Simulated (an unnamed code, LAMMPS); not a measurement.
Crystalline C, 1728 atoms, one frame of classical dynamics at 300 K, cell scaled from the potential's lattice parameter to the PBE one and held. Cell 21.43 × 21.43 × 21.43 Å, C1728, 1728 atoms. Prepared with Erhart-Albe potential (SiC_Erhart-Albe.tersoff) run with LAMMPS: 30 ps at 300 K at fixed volume, last frame. 

Basis: localised support functions (accuracy medium) on a full density matrix. k-points: zone centre alone; occupations: Fermi-Dirac, 0.026 eV; spin polarisation not allowed. Scalar-relativistic, no spin-orbit coupling.

Predict the energy and bonding from PBE, support functions at accuracy medium on the grid of 420 eV run with the unnamed code.


- energy of this one frame (with the electrons' smearing term) over the static perfect crystal, per atom: 28 meV/atom
- coordination (neighbours within 1.823 Å): 100.0 % 4-fold
- C-C bonds, mean ± spread: 1.547 ± 0.026 Å
- bond angles, mean ± spread: 109.5° ± 1.7°
- pressure (static part): 0.89 GPa
